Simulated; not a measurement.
Start from ZrO₂ (space group P4_2/nmc, No. 137; a = 3.5844 Å, c = 5.1771 Å).

It is then changed as follows: a hydrostatic pressure of 9 GPa.

Levels (PAW): PBEsol (420 eV, spin-orbit coupling left out); r2SCAN (500 eV, without spin-orbit coupling); HSE06 (420 eV, spin-orbit coupling left out).

At the geometry relaxed with PBEsol, these levels gave the following band gaps, in shuffled order: (a) 3.97 eV, (b) 5.70 eV, (c) 4.60 eV.

Problem. Match each gap to its level.

Solution. (a) PBEsol; (b) HSE06; (c) r2SCAN.

Single points use the geometry relaxed with PBEsol. HSE06 was sampled on its mesh, a few special points and the semilocal edge points, so its gap is an upper bound. Load acts through the strain it causes; cell and atoms are relaxed under it. No phonon test of stability was made. Competing high-pressure phases were not computed. This is not the structure that ZrO2 has at room temperature and ambient pressure.
